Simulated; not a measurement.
Take GaP in the zinc blende structure (space group F-43m, No. 216; a = 5.506 Å) as the base.

Levels (PAW): PBE (420 eV, no spin-orbit coupling); HSE06 (420 eV, scalar-relativistic without spin-orbit coupling).

Its gap is 1.58 eV with PBE (direct at Γ) and 2.35 eV with HSE06 (indirect, Γ to X).

Perturbation: cell and atoms relaxed at a pressure of 15 GPa.

With PBE the gap becomes 1.37 eV (indirect, from Γ to a point near X).

Task: If the HSE06 correction stayed the same, what would the HSE06 gap be, and what does the HSE06 run give?

Result: A rigid correction of +0.77 eV gives 2.14 eV. The HSE06 run gives 2.02 eV, so the correction itself shrinks by about 0.1 eV. It isn't taken between the same states throughout: in the base the conduction band edge is at Γ with PBE but at X with HSE06, while under pressure both levels put it near X.

Single points use the geometry relaxed with PBE. HSE06 gaps are upper bounds (no full band path). Load acts through the strain it causes; cell and atoms are relaxed under it. Whether these cells are dynamically stable was not tested. Tetrahedral semiconductors of this kind turn to denser phases somewhere between about 1 and 50 GPa; those were not computed, so compressed cells here can lie past the real transition.
